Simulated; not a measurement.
A geometry from early in the relaxation of a constructed model of the (111)A surface of 3C silicon carbide, Si-terminated, (√3x√3)R30° Bi adatom at H3 (bottom of the slab: 3 H on 3 bottom sites).

Host crystal: 3C silicon carbide, with a band gap (PBE, scalar-relativistic without spin-orbit coupling).

```yaml
crystal:
  lattice:
    - [4.64569, 2.68219, 0.00000]
    - [-4.64569, 2.68219, 0.00000]
    - [0.00000, 0.00000, 27.50000]
  atoms:
    - { symbol: C, position: [0.00000, 0.00000, 0.33458] }
    - { symbol: C, position: [0.33333, 0.66667, 0.33458] }
    - { symbol: C, position: [0.66667, 0.33333, 0.33458] }
    - { symbol: Si, position: [0.00000, 0.33333, 0.35757] }
    - { symbol: Si, position: [0.33333, 0.00000, 0.35757] }
    - { symbol: Si, position: [0.66667, 0.66667, 0.35757] }
    - { symbol: C, position: [0.00000, 0.33333, 0.42653] }
    - { symbol: C, position: [0.33333, 0.00000, 0.42653] }
    - { symbol: C, position: [0.66667, 0.66667, 0.42653] }
    - { symbol: Si, position: [0.00000, 0.66667, 0.44952] }
    - { symbol: Si, position: [0.33333, 0.33333, 0.44952] }
    - { symbol: Si, position: [0.66667, 0.00000, 0.44952] }
    - { symbol: C, position: [0.00000, 0.66667, 0.51849] }
    - { symbol: C, position: [0.33333, 0.33333, 0.51849] }
    - { symbol: C, position: [0.66667, 0.00000, 0.51849] }
    - { symbol: Si, position: [0.00000, 0.00000, 0.54148] }
    - { symbol: Si, position: [0.33333, 0.66667, 0.54148] }
    - { symbol: Si, position: [0.66667, 0.33333, 0.54148] }
    - { symbol: C, position: [0.00000, 0.00000, 0.61045] }
    - { symbol: C, position: [0.33333, 0.66667, 0.61045] }
    - { symbol: C, position: [0.66667, 0.33333, 0.61045] }
    - { symbol: Si, position: [0.00000, 0.33333, 0.63343] }
    - { symbol: Si, position: [0.33333, 0.00000, 0.63343] }
    - { symbol: Si, position: [0.66667, 0.66667, 0.63343] }
    - { symbol: H, position: [0.00000, 0.00000, 0.29349] }
    - { symbol: H, position: [0.33333, 0.66667, 0.29349] }
    - { symbol: H, position: [0.66667, 0.33333, 0.29349] }
    - { symbol: Bi, position: [0.00000, 0.66667, 0.70651] }
```

Set-up: 28 atoms, 11.4 Å thick at the start with caps and adatoms (thin: gaps and levels are the slab's own); mesh 6x6x1; 0.025 eV smearing; dipole correction on; one frame; start symmetry kept, larger cells not searched; no spin, no spin-orbit, no U.

Q: Which of the free atoms feel forces over three tenths of the largest in PBE, and what are they? Held atoms (counted from 1): 1, 2, 3, 4, 5, 6.

A: 

```
atom  Fx (eV/Å)    Fy    Fz
----  ---------  ----  ----
Bi28       0.00  0.00  2.70
```
